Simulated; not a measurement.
# A short convergence ladder for GaSe (R3m, 4 atoms in the cell)

```xyz
4
Lattice="1.8965 1.0950 8.7482 -1.8965 1.0950 8.7482 0.0000 -2.1899 8.7482" Properties=species:S:1:pos:R:3 pbc="T T T"
Ga     0.0000     0.0000    25.0662
Ga     0.0000     0.0000     1.2194
Se     0.0000     0.0000     6.3600
Se     0.0000     0.0000    11.1284
```

Base method: PBEsol, default PAW files made with PBE (plane waves).

Base settings: basis.ecutwfc = 30.9 Ry; kpoints.mp_grid.grid = 8 8 8; hamiltonian.xc = pbesol; hamiltonian.pseudopotentials = {kind: paw} (the program's default PAW files); scf.occupations.method = fixed.

**The width of Fermi-Dirac smearing**

In this ladder: scf.occupations.method = fermi_dirac.

The mesh stays at the base's, so the ladder's end is converged at best in this setting alone.

Only quantities that move along the ladder and can be compared are tabulated.

| scf.occupations.width | free energy less the last step's (meV/atom) | pressure (GPa) | largest difference of a force vector from the last step's (eV/Å) |
|---|---|---|---|
| 0.0735 Ry | -379.14 | 2.05 | 0.605 |
| 0.0367 Ry | -32.18 | -0.98 | 0.058 |
| 0.0147 Ry | -0.28 | -1.40 | 0.004 |
| 0.0073 Ry | 0.00 | -1.41 | 0.000 |
| 0.0015 Ry | 0.00 | -1.41 | 0.000 |

Widest scf.occupations.width that holds the free energy within 2 meV/atom of the last step, with all finer ones: 0.0147 Ry; the step before is off by 32 meV/atom.

Widest scf.occupations.width that holds the pressure within 0.05 GPa of the last step, with all finer ones: 0.0147 Ry; the step before is off by 0.43 GPa.

Widest scf.occupations.width that holds the forces within 0.02 eV/Å of the last step, with all finer ones: 0.0147 Ry; the step before is off by 0.058 eV/Å.

On the base run: the starting cell comes from a database of computed structures (which also holds hypothetical and non-ambient phases and stackings), without a prior relaxation at this level. Its lattice was rescaled by up to half a per cent. One atom was moved a little off its site on purpose. The program's pressure includes its estimate of the finite-basis (Pulay) stress.

Keys are those of the program.
